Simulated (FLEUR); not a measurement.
# Short convergence ladders for a (001) slab of Tl (cut from a parent of space group no. 194; 2 atoms in the cell)

```
Tl
1.0
    3.44962     0.00000     0.00000
   -1.72481     2.98746     0.00000
    0.00000     0.00000    16.75169
Tl
2
Cartesian
  1.72481   0.99582   9.75170
  0.00000   1.99164   7.00000
```

Base method: PBE, all-electron FLAPW (FLEUR, film geometry), scalar-relativistic valence in FLEUR.

Base settings: Kmax = 3.8 1/bohr; GmaxXC = 15.2 1/bohr; xcFunctional = pbe; jspins = 1; l_soc = F; mode = hist; fermiSmearingEnergy = 0.00367493 Htr; mesh (inpgen div1-3) = 5 5 1; inpgen gamma flag = false; Gmax = 15.2 1/bohr.

**The k-point mesh**

Moved along: kpt_gamma.

Only quantities that move along the ladder and can be compared are tabulated.

```csv
kpt_div,free energy less the last step's (meV/atom),largest difference of a force vector from the last step's (eV/Å)
2 2 1,-313.29,0.626
4 4 1,34.97,0.163
5 5 1,-57.26,0.161
7 7 1,31.63,0.023
9 9 1,-6.70,0.023
13 13 1,1.57,0.005
28 28 1,0.00,0.000
```

Coarsest kpt_div that holds the free energy within 5 meV/atom of the last step, with all finer ones: 13 13 1; the step before is off by 6.7 meV/atom.

Coarsest kpt_div that holds the forces within 0.02 eV/Å of the last step, with all finer ones: 13 13 1; the step before is off by 0.023 eV/Å.

**The basis cutoff**

Moved along: Gmax, GmaxXC.

The mesh stays at the base's, so the ladder's end is converged at best in this setting alone.

Only quantities that move along the ladder and can be compared are tabulated.

| Kmax | free energy less the last step's (meV/atom) |
|---|---|
| 2.69 1/bohr | 643.61 |
| 2.94 1/bohr | 226.93 |
| 3.18 1/bohr | 82.76 |
| 3.8 1/bohr | 5.61 |
| 4.16 1/bohr | 1.10 |
| 4.65 1/bohr | 0.00 |

Coarsest Kmax that holds the free energy within 5 meV/atom of the last step, with all finer ones: 4.16 1/bohr; the step before is off by 5.6 meV/atom.

**The setting dTilda**

The mesh stays at the base's, so the ladder's end is converged at best in this setting alone.

Only quantities that move along the ladder and can be compared are tabulated.

```tsv
dTilda	free energy less the last step's (meV/atom)
13.5 bohr	2.25
14.5 bohr	1.33
15.5 bohr	0.68
17.5 bohr	0.00
```

State of the free energy at the end of the ladder: still drifting one way, by 1.3 meV/atom over the last two steps, so the last step is no safe reference.

On the base run: the starting cell has typed, rounded lattice constants, without a prior relaxation at this level. The slab is cut from that crystal, and its faces are unrelaxed. Its lattice was rescaled by up to half a per cent. Values depend on the basis (sphere radii, cutoffs, local orbitals), which need not be converged.

Left out of this page: 1 run of the series failed or unconverged.
